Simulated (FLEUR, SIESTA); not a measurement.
A FLEUR input for a self-consistent single point of Ga2Pt (P1, 3 atoms in the cell) (DFT, PBEsol, all-electron FLAPW (FLEUR), scalar-relativistic valence):

Input of the input generator:

```
Ga2Pt crystal
&input film=f /
0.0000000000 5.6085559598 5.6085559598
5.6085559598 0.0000000000 5.6085559598
5.6085559598 5.6085559598 0.0000000000
1.0
1.0 1.0 1.0

3
31 0.7494380000 0.7512030000 0.7428350000
31 0.2230900000 0.2675670000 0.2542830000
78 0.0274720000 -0.0187710000 0.0028820000

&comp jspins=1 /
&exco xctyp='PBEs' /
&kpt div1=6 div2=6 div3=6 gamma=t /
&end /
```

```xml
<?xml version="1.0" encoding="UTF-8" standalone="no"?>
<fleurInput fleurInputVersion="0.39">
   <comment>
      Ga2Pt crystal                                                                                       
   </comment>
   <calculationSetup>
      <cutoffs Kmax="3.7" Gmax="14.8" GmaxXC="14.8" numbands="0"/>
      <scfLoop itmax="60" minDistance="0.00001" maxIterBroyd="15" imix="Anderson" alpha="0.05" precondParam="0.0" spinf="2.0"/>
      <coreElectrons ctail="T" frcor="F" kcrel="0" coretail_lmax="0"/>
      <xcFunctional name="PBEs" relativisticCorrections="F"/>
      <magnetism jspins="1"/>
      <soc l_soc="F" theta="0.0" phi="0.0" spav="F"/>
      <expertModes spex="0" secvar="F"/>
      <geometryOptimization l_f="T" forcealpha="1.0" forcemix="BFGS" epsdisp="0.00001" epsforce="0.00001"/>
      <ldaU l_linMix="F" mixParam="0.05" spinf="1.0"/>
   </calculationSetup>
   <cell>
      <bzIntegration valenceElectrons="42.0" mode="hist" fermiSmearingEnergy="0.00367493">
         <kPointListSelection listName="default-1"/>
         <!-- k-points included here -->
         <xi:include xmlns:xi="http://www.w3.org/2001/XInclude" href="kpts.xml"> </xi:include>
      </bzIntegration>
      <!-- symmetry operations included here -->
      <xi:include xmlns:xi="http://www.w3.org/2001/XInclude" href="sym.xml"> </xi:include>
      <bulkLattice scale="1.0">
         <bravaisMatrix>
            <row-1>    0.0000000000000000     5.6085559598000003     5.6085559598000003</row-1>
            <row-2>    5.6085559598000003     0.0000000000000000     5.6085559598000003</row-2>
            <row-3>    5.6085559598000003     5.6085559598000003     0.0000000000000000</row-3>
         </bravaisMatrix>
      </bulkLattice>
   </cell>
   <atomSpecies>
      <species name="Gallium (Ga)" element="Ga" atomicNumber="31">
         <mtSphere radius="2.12" gridPoints="747" logIncrement="0.017"/>
         <atomicCutoffs lmax="8" lnonsphr="6"/>
         <electronConfig flipSpins="F">
            <coreConfig>(1s1/2) (2s1/2) (2p1/2) (2p3/2) (3s1/2) (3p1/2) (3p3/2)</coreConfig>
            <valenceConfig>(4s1/2) (3d3/2) (3d5/2) (4p1/2) (4p3/2)</valenceConfig>
            <stateOccupation state="(4p1/2)" spinUp="0.1666666666667" spinDown="0.1666666666667"/>
            <stateOccupation state="(4p3/2)" spinUp="0.3333333333333" spinDown="0.3333333333333"/>
         </electronConfig>
         <energyParameters s="4" p="4" d="3" f="4"/>
         <lo type="HELO" l="2" n="4" eDeriv="0"/>
      </species>
      <species name="Platinum (Pt)" element="Pt" atomicNumber="78">
         <mtSphere radius="2.12" gridPoints="747" logIncrement="0.018"/>
         <atomicCutoffs lmax="8" lnonsphr="6"/>
         <electronConfig flipSpins="F">
            <coreConfig>(1s1/2) (2s1/2) (2p1/2) (2p3/2) (3s1/2) (3p1/2) (3p3/2) (4s1/2) (3d3/2) (3d5/2) (4p1/2) (4p3/2) (5s1/2) (4d3/2) (4d5/2) (4f5/2) (4f7/2)</coreConfig>
            <valenceConfig>(5p1/2) (5p3/2) (6s1/2) (5d3/2) (5d5/2)</valenceConfig>
            <stateOccupation state="(6s1/2)" spinUp="0.5" spinDown="0.5"/>
            <stateOccupation state="(5d3/2)" spinUp="1.8" spinDown="1.8"/>
            <stateOccupation state="(5d5/2)" spinUp="2.7" spinDown="2.7"/>
         </electronConfig>
         <energyParameters s="6" p="6" d="5" f="5"/>
         <lo type="SCLO" l="1" n="5" eDeriv="0"/>
      </species>
   </atomSpecies>
   <atomGroups>
      <atomGroup species="Gallium (Ga)">
         <relPos label="                   1">-.2505620000 -.2487970000 -.2571650000</relPos>
         <force calculate="T" relaxXYZ="TTT"/>
      </atomGroup>
      <atomGroup species="Gallium (Ga)">
         <relPos label="                   2">.2230900000 .2675670000 .2542830000</relPos>
         <force calculate="T" relaxXYZ="TTT"/>
      </atomGroup>
      <atomGroup species="Platinum (Pt)">
         <relPos label="                   3">.0274720000 -.0187710000 .0028820000</relPos>
         <force calculate="T" relaxXYZ="TTT"/>
      </atomGroup>
   </atomGroups>
   <output dos="F" band="F" slice="F">
      <checks vchk="F" cdinf="F"/>
      <bandDOS minEnergy="-.5*Htr" maxEnergy="0.5*Htr" sigma="0.015" storeEVData="T"/>
      <vacuumDOS vacdos="F" integ="F" star="F" nstars="0" locx1="0.0" locy1="0.0" locx2="0.0" locy2="0.0" nstm="0" tworkf="0.0"/>
      <unfoldingBand unfoldBand="F" supercellX="1" supercellY="1" supercellZ="1"/>
      <plotting iplot="0" polar="F">
         <plot TwoD="T" vec1="  1.0  0.0  0.0" vec2="  0.0  1.0  0.0" vec3="  0.0  0.0  1.0" zero="  0.0  0.0  0.0" file="plot"/>
      </plotting>
      <chargeDensitySlicing numkpt="0" minEigenval="0.0" maxEigenval="0.0" nnne="0" pallst="F"/>
      <specialOutput eonly="F"/>
      <magneticCircularDichroism mcd="F" energyLo="-10.0" energyUp="0.0"/>
   </output>
  <!-- We include the file relax.xml here to enable relaxations (see documentation) -->
  <xi:include xmlns:xi="http://www.w3.org/2001/XInclude" href="relax.xml"> <xi:fallback/> </xi:include>
</fleurInput>
```

Problem. Write the same calculation as an input for SIESTA.

Solution. This is the input that was run; spellings and numerical settings could be chosen otherwise.

```
# files in the folder: Ga.psml Pt.psml (PseudoDojo PBEsol standard)
SystemName  Ga2Pt
SystemLabel Ga2Pt

NumberOfAtoms                3
NumberOfSpecies              2
%block ChemicalSpeciesLabel
  1 31 Ga
  2 78 Pt
%endblock ChemicalSpeciesLabel
LatticeConstant              4.197273 Ang
%block LatticeVectors
     0.000000000    0.707106733    0.707106733
     0.707106733    0.000000000    0.707106733
     0.707106733    0.707106733    0.000000000
%endblock LatticeVectors
AtomicCoordinatesFormat      ScaledCartesian
%block AtomicCoordinatesAndAtomicSpecies
     1.056444330    1.055196286    1.061113355  1
     0.369003649    0.337553663    0.346946868  1
    -0.011235219    0.021463518    0.006152536  2
%endblock AtomicCoordinatesAndAtomicSpecies

XC.functional                GGA
XC.authors                   PBEsol
PAO.BasisSize                DZP
PAO.EnergyShift              0.005 Ry
MeshCutoff                   350 Ry
%block kgrid.MonkhorstPack
    6   0   0  0.0
    0   6   0  0.0
    0   0   6  0.0
%endblock kgrid.MonkhorstPack
OccupationFunction           FD
ElectronicTemperature        1160.45 K

MaxSCFIterations             150
SCF.Mixer.Method             Pulay
SCF.Mixer.Weight             0.25
SCF.Mixer.History            8
SCF.DM.Tolerance             1.0E-04
Diag.ParallelOverK           true
WriteForces                  true
Charge.Mulliken              end
```

Basis settings and potentials, where a program has them, do not carry over. This input uses DFT, GGA PBEsol, numerical atomic orbitals DZP, PseudoDojo PBEsol standard norm-conserving potentials (rewritten from UPF to PSML).

The starting cell comes from a database of computed structures (which also holds hypothetical and non-ambient phases and stackings), without a prior relaxation at this level. Its atoms were displaced at random from the sites of space group no. 225.
